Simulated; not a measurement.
Defect migration in NbAs (I4_1md): Nb vacancy, neutral cell. The step: one Nb atom jumps into the vacancy from a nearby Nb site; the atom moves 3.45 Å along (0.00, -0.51, -0.25) of the unit cell; the moving atom starts with neighbours As at 2.61, 3 As at 2.63, 2 As at 2.67; 2 Nb at 3.39 Å and ends with 2 As at 2.62, 2 As at 2.63, 2 As at 2.66; 2 Nb at 3.35 Å. A PBE band (plane-wave PAW, a 2×2×2 k-point mesh shifted by half a step, 48 host sites, 62 SCF runs with any check of the saddle's order, static, no finite-size correction) gives a forward barrier of 2.93 eV. The saddle point's order was not checked, and it lies on a symmetry element of the cell, where a band can be held. Forms of the defect that were not tried may lie lower.

Single points at the band's start and saddle point can refine it. Rough cost of one point, in units of the band's mean SCF on the same machine:

```tsv
Level	Cost of one point
PBE, a 3×4×3 k-point mesh shifted by half a step	about 4
r2SCAN at 500 eV, a 2×2×2 k-point mesh shifted by half a step	under 2
```

Q: Which of these move the barrier by more than 0.1 eV, and how far does each move it?

A: Not one does. PBE, a 3×4×3 k-point mesh shifted by half a step: -0.05 eV; r2SCAN at 500 eV, a 2×2×2 k-point mesh shifted by half a step: +0.01 eV. Each functional is compared with PBE at the same k-points.

The program is a quantum-chemistry and plane-wave code.
